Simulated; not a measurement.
SnS₂ (P-3m1), r2SCAN+D4 with spin-orbit coupling, rigid bands. Band gap 1.79 eV, N_c = 6.65e19 cm⁻³ and N_v = 4.23e20 cm⁻³ at 300 K, conductivity masses along y (a = (3.66, 0.00, 0.00) Å; b = (-1.83, 3.17, 0.00) Å; c = (0.00, 0.00, 6.01) Å) of 0.378 mₑ (electrons) and 3.94 mₑ (holes). Take k_BT = 0.02585 eV.

### Question
What thermal injection velocity √(2k_BT/πm) limits a ballistic channel along the direction named?

### Answer
8.75e6 cm/s for electrons and 2.71e6 cm/s for holes, a ratio of √(m_h/m_e) = 3.23, for dilute carriers.

### Question
Find the intrinsic carrier density and the intrinsic Fermi level.

### Answer
n_i = √(N_c N_v) exp(−E_g/2k_BT) = 1.68e20 × exp(−34.62) = 1.5e5 cm⁻³. The level lies (k_BT/2) ln(N_v/N_c) = 24 meV from mid-gap (positive towards the conduction band). Each 0.1 eV added to the gap lowers n_i by a factor of 6.9.

### Question
A film of it is 3 nm thick, with its normal along the direction named. Estimate the confinement energies in an infinite well.

### Answer
ħ²π²/(2m t²) = 0.376 eV·nm²/(m/mₑ × t²) gives 111 meV for electrons and 10.6 meV for holes, so the gap would widen to about 1.91 eV. Finite barriers and nonparabolic bands lower this, and with several valleys or bands the heaviest mass along the normal sets the lowest level, not this average.

Rigid bands with the computed gap; masses take one relaxation time for all states. Geometry: cell and atoms relaxed with r2SCAN+D4.
